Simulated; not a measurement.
The reference is a 12-atom supercell of TiB₂ (space group P6/mmm, No. 191; a = 3.0318 Å, c = 3.2243 Å) at its relaxed geometry.

Computed with PBE, no spin-orbit coupling, earlier PAW set.

One neutral defect a cell, atoms relaxed at fixed cell.

One change was made to it. Results:

```tsv
quantity	base	after
largest displacement of a host atom from its site in the perfect cell	–	0.16 Å
pressure	0.0 GPa	29.1 GPa
```

Task: Name the change that was made.
A) Ga on a B site
B) C on a B site, symmetric start (arrangement B)
C) C on a B site (arrangement A)

Result: A, Ga on a B site. For comparison, the largest displacement of a host atom from its site in the perfect cell in the other runs: C on a B site (arrangement A) gives 0.03 Å; C on a B site, symmetric start (arrangement B) gives 0.03 Å.

The cell is small, so the values are those of an ordered compound at a high defect concentration; dilute-limit values will differ. Defects with a symmetric start kept the site's symmetry and may sit on a saddle; the others started slightly shaken. All final runs are without spin polarisation.
